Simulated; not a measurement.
**Ga on the Cd site (broken-bond start) (zinc-blende CdTe host)**

The numbers are results of PBE, PAW (plane waves to 420 eV), not measurements. Cell: 64 sites, 2×2×2 repeats of a cell of 8 atoms; final energies on a 2×2×2 shifted mesh. Sites at the start: the Cd site; started 0.95 Å off site, one bond broken. Finite-size correction: monopole term and site-potential alignment. Dielectric constants: PBE linear response of the host. Host gap at this level: 0.58 eV. These values are not converged in cell size to better than tenths of an eV. The semilocal functional narrows the gap, so deep levels can fall outside it. Spin–orbit coupling is left out, which matters for these heavy elements. Each state is the lowest found from its start.

Charges with a result: +1, 0, −1. Others weren't obtained, and one of them could lie lower, also by skipping a charge.

| charge | moment (μB) | largest move off a lattice site (Å) | image correction with alignment (eV) |
|---|---|---|---|
| +1 | not spin-polarised | 0.15 | 0.06 |
| 0* | 1.0 | 0.06 | – |
| −1* | not spin-polarised | 0.09 | – |

* At this level the carrier isn't localised at the defect: at charge 0 electrons occupy the conduction band; at charge −1 electrons occupy the conduction band. Such a state is shallow or no state of the defect, and this cell gives it no level.
